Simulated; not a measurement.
Data:

```
GaAgS2
1.0
   -2.82565     2.90675     5.24939
    2.82565    -2.90675     5.24939
    2.82565     2.90675    -5.24939
Ag Ga S
2 2 4
Direct
  0.75207   0.25207   0.50000
  0.99793   0.99793   0.00000
  0.24899   0.74899   0.50000
  0.50101   0.50101   0.00000
  0.15975   0.12500   0.53475
  0.59025   0.62500   0.46525
  0.37500   0.84341   0.96841
  0.87500   0.40659   0.03159
```

No spin polarisation.

The values are results of PBEsol (plane waves to 420 eV, PAW, spin-orbit coupling left out), not measurements. k-mesh 8×8×8 (Γ-centred); smearing 0.05 eV (Fermi–Dirac).

Problem. What valence-band top at Γ (three highest levels, from the VBM) does the calculation give?

Solution. 0.00, -0.22, -0.33 eV.

Problem. Predict the electron mass.

Solution. 0.11 mₑ along z, 0.13 mₑ across (at Γ).

Problem. What gap character does the calculation give?

Solution. Direct at Γ.

Problem. Predict the stress (xx, yy, zz, yz, xz, xy; compression positive).

Solution. (-1.68, -2.58, -1.64, 0.00, 0.00, 0.00) GPa.

The cells carry an imposed strain or load. Effective masses come from finite differences of ±0.01 Å⁻¹. Whether these cells are dynamically stable was not tested. The cell was made from GaAgS$_{2}$ in the chalcopyrite structure (space group I-42d, No. 122) by this change: uniaxial strain ε_yy = +2.87 %.

The program is a quantum-chemistry and plane-wave code.
